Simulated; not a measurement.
**ZrO2, alloy series**

The reference is ZrO2 in the fluorite structure (space group Fm-3m, No. 225).

ZrO$_{2}$ is modelled in the cubic space group Fm-3m (No. 225), the fluorite structure, Pearson symbol cF12. Lattice parameters: a = 5.089 Å, b = 5.089 Å, c = 5.089 Å, α = 90.00°, β = 90.00°, γ = 90.00°. Zr on 4a is surrounded by 8 O at 2.204 Å (cubic). O on 8c is coordinated by 4 Zr at 2.204 Å (tetrahedral). (Neighbours: up to the widest gap in distance over summed covalent radii, below 1.35, at either atom; cation-cation and far metal-metal contacts left out.)
(The calculation used a cell of 3 atoms; values per cell refer to that cell.)

The other end (x = 1) is HfO$_{2}$ in the fluorite structure (space group Fm-3m, No. 225): 10.79 Å³/atom, gap 4.30 eV; this end may not be an ambient phase.

Hf replaces a fraction x of Zr; each row is one arrangement (x, atoms in the cell, starting space group or random), fully relaxed.

Calculations: Kohn–Sham DFT with the r2SCAN functional, run with PAW and 500 eV plane waves, scalar-relativistic without spin-orbit coupling.

```json
[
 {"change": "base", "shortest interatomic distance": "2.204 Å", "band gap": "3.89 eV"},
 {"change": "x(Hf) = 0.25, 12 atoms, Pmmm", "shortest interatomic distance": "2.191 Å", "band gap": "3.88 eV"},
 {"change": "x(Hf) = 0.333, 9 atoms, I4/mmm", "shortest interatomic distance": "2.194 Å", "band gap": "3.92 eV"},
 {"change": "x(Hf) = 0.5, 12 atoms, P4/nmm", "shortest interatomic distance": "2.192 Å", "band gap": "3.98 eV"},
 {"change": "x(Hf) = 0.5, 12 atoms, Pmmn", "shortest interatomic distance": "2.189 Å", "band gap": "3.96 eV"},
 {"change": "x(Hf) = 0.5, 12 atoms, I4_1/amd", "shortest interatomic distance": "2.192 Å", "band gap": "[?]"},
 {"change": "x(Hf) = 0.667, 9 atoms, P-3m1", "shortest interatomic distance": "2.185 Å", "band gap": "4.05 eV"},
 {"change": "x(Hf) = 0.75, 12 atoms, Pmmm", "shortest interatomic distance": "2.189 Å", "band gap": "3.94 eV"},
 {"change": "x(Hf) = 0.75, 12 atoms, Pm-3m", "shortest interatomic distance": "2.192 Å", "band gap": "3.93 eV"},
 {"change": "x(Hf) = 0.75, 12 atoms, Cmmm", "shortest interatomic distance": "2.188 Å", "band gap": "3.97 eV"}
]
```

Fill in the withheld entries from the trend.


- x(Hf) = 0.5, 12 atoms, I4_1/amd, band gap: 4.02 eV

These are small ordered cells, not random alloys; other orderings at the same x differ. With Hf present, leaving out spin-orbit coupling can change the band edges. No phonon test of stability was made. This is not the structure that ZrO2 has at room temperature and ambient pressure. This is not the structure that HfO2 has at room temperature and ambient pressure.
